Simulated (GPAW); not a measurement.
## Convergence study of the k-point mesh for KF (I4mm, 2 atoms in the cell)

```
CELL_PARAMETERS angstrom
      0.00000     2.68838     2.68838
      2.68838     0.00000     2.68838
      2.68838     2.68838     0.00000
ATOMIC_POSITIONS crystal
  K  0.00930 0.00930 0.99070
  F  0.50000 0.50000 0.50000
```

Computed with PBE, GPAW PAW datasets PBE (gpaw-data 1.0.1) (plane waves; GPAW 25.7.0).

Base settings: mode = pw; ecut = 950 eV; xc = PBE; kpts = 4 4 4; mesh shift (steps) = 0 0 0; occupations.name = fermi-dirac; occupations.width = 0.05 eV; nbands = -4; convergence.density = 1e-05 e/electron; convergence.energy = 1e-05 eV/electron.

Only quantities that move along the ladder and can be compared are tabulated.

The count of work is k-points × plane waves × bands × iterations; it is no time. Core times come from one kind of shared machine, to one figure; runs under 30 s give none.

The starting cell has typed, rounded lattice constants, without a prior relaxation at this level. Its lattice was rescaled by up to half a per cent. One atom was moved a little off its site on purpose.

| kpts | free energy less the last step's (meV/atom) | gap on the mesh (eV) | count of work / last | core time / last (rough) |
|---|---|---|---|---|
| 2 2 2 | 11.05 | 6.063 | 0.017 | – |
| 3 3 3 | 0.27 | 6.084 | 0.028 | – |
| 4 4 4 | 0.03 | 6.086 | 0.057 | – |
| 5 5 5 | -0.05 | 6.086 | 0.070 | 0.1 |
| 6 6 6 | -0.01 | 6.086 | 0.12 | 0.2 |
| 7 7 7 | 0.04 | 6.086 | 0.15 | 0.2 |
| 8 8 8 | 0.00 | 6.086 | 0.23 | 0.4 |
| 9 9 9 | 0.05 | 6.086 | 0.30 | 0.4 |
| 11 11 11 | 0.02 | 6.086 | 0.46 | 0.7 |
| 12 12 12 | -0.02 | 6.086 | 0.61 | 1 |
| 15 15 15 | 0.00 | 6.086 | 1.0 | 1 |

Coarsest kpts that holds the free energy within 1 meV/atom of the last step, with all finer ones: 3 3 3, at 0.028 of the last step's count of work; the step before is off by 11 meV/atom.
